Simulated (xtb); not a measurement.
xtb 6.7.1, GFN1-xTB: c1ccc2c(c1)sc1cc(-c3sc(-c4cc5sccc5s4)c4c3OCCO4)ccc12, 44 atoms. The geometry is a generated start, not checked to be a minimum at this level.

```json
{
  "run_flags": "--grad",
  "method": "GFN1-xTB",
  "--acc": "1 (default)",
  "--etemp (K)": "300 (default)",
  "basis_functions": "172",
  "valence_electrons": "146"
}
```

One run each on 1 thread. Values of broydamp tried: 0.02, 0.05, 0.1, 0.2, 0.4 (default), 0.6, 0.8, 1.

Problem. Which value of broydamp needs the fewest SCC iterations, and what happens away from it?

Solution. Fewest SCC iterations, within one of each other: 0.2 with 12, 0.4 (default) with 12, 0.6 with 12. The count rises to 19 at 0.02. All converge to one solution.

```tsv
broydamp	SCC iterations	end
0.02	19	same solution
0.05	16	same solution
0.1	14	same solution
0.2	12	same solution
0.4 (default)	12	same solution
0.6	12	same solution
0.8	14	same solution
1	16	same solution
```
